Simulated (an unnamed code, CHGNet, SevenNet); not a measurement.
WO₃ (P6/mmm, No. 191, 12 atoms in the cell; start COD 1004057; the formula has other measured phases): properties by level of theory

```
level (code)     lattice parameter a (Å)  c axis length (Å)
---------------  -----------------------  -----------------
CHGNet 0.3.0                       7.508              3.862
SevenNet-l3i5                      7.506              3.861
LDA (unnamed code)                       7.347              3.777
PBEsol (unnamed code)                    7.390              3.800
```

Caveats: the relaxation could not lower the start's symmetry, so the cell can be a saddle point above a distorted one (all four levels, which all keep P6/mmm). The unnamed code's density-functional and Hartree–Fock values are scalar-relativistic unless marked +SOC, with PAW data made under PBE.

Computed values are for the static lattice.

The unnamed code is a quantum-chemistry and plane-wave program.
